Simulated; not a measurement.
WS2 on WS2 on WS2 (WS2 trigonal-prismatic (1H); facing S atop S, which symmetry holds and which is mostly a maximum against sliding), space group P-6m2.

The geometry comes from a PBE+D3(BJ) relaxation.

```
CELL_PARAMETERS angstrom
      3.15936     0.00000     0.00000
     -1.57968     2.73608     0.00000
      0.00000     0.00000    33.62000
ATOMIC_POSITIONS crystal
  S  0.66667 0.33333 0.25598
  W  0.33333 0.66667 0.30285
  S  0.66667 0.33333 0.34967
  S  0.66667 0.33333 0.45317
  W  0.00000 0.00000 0.49998
  S  0.66667 0.33333 0.54679
  S  0.66667 0.33333 0.65036
  W  0.33333 0.66667 0.69717
  S  0.66667 0.33333 0.74405
```

These are PBE+D3(BJ) with spin-orbit coupling (plane waves to 420 eV, PAW) values and carry that method's errors.  Its k-point mesh 12×12×1, Fermi–Dirac width 0.01 eV. A dipole correction is on.

List the levels next to the gap at Γ of this 1×1 cell's zone (no bands are folded), from the top of the valence band (the table ends after a fixed count of bands, which can cut a degenerate set).


```
band  E − E_v (eV)
----  ------------
v8          -1.804
v7          -1.804
v6          -0.708
v5          -0.708
v4          -0.318
v3          -0.318
v2           0.000
v1           0.000
c1           2.487
c2           2.487
c3           2.503
c4           2.503
c5           2.510
c6           2.510
c7           2.529
c8           2.529
```
